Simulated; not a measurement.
**AuSb₂ (Pa-3, No. 205, 12 atoms in the cell; start COD 9016730)**

These are LDA (PAW) values and carry that method's errors.

Run with plane-wave cutoff 520 eV, 8×8×8 k mesh, Fermi–Dirac smearing 0.05 eV, scalar-relativistic PAW data made under PBE.

Cell (relaxed at this level):

```yaml
crystal:
  lattice:
    - [6.62457, 0.00000, 0.00000]
    - [0.00000, 6.62457, 0.00000]
    - [0.00000, 0.00000, 6.62457]
  atoms:
    - { symbol: Au, position: [0.00000, 0.50000, 0.50000] }
    - { symbol: Au, position: [0.50000, 0.50000, 0.00000] }
    - { symbol: Au, position: [0.50000, 0.00000, 0.50000] }
    - { symbol: Au, position: [0.00000, 0.00000, 0.00000] }
    - { symbol: Sb, position: [0.37504, 0.12496, 0.87504] }
    - { symbol: Sb, position: [0.62496, 0.87504, 0.12496] }
    - { symbol: Sb, position: [0.12496, 0.87504, 0.37504] }
    - { symbol: Sb, position: [0.87504, 0.12496, 0.62496] }
    - { symbol: Sb, position: [0.87504, 0.37504, 0.12496] }
    - { symbol: Sb, position: [0.12496, 0.62496, 0.87504] }
    - { symbol: Sb, position: [0.62496, 0.62496, 0.62496] }
    - { symbol: Sb, position: [0.37504, 0.37504, 0.37504] }
```

```
Quantity        Result
------------  --------
band gap          none
bulk modulus  92.7 GPa
```

Note: the relaxation could not lower the start's symmetry, so the cell can be a saddle point above a distorted one; the bulk modulus is −V dP/dV from two relaxed cells at ±2 % in volume.

Spin–orbit coupling is not included; it can shift volumes and moduli.

The relaxation alone cost around 13 core-minutes (rough) of CPU time; the two cells for the bulk modulus came on top.
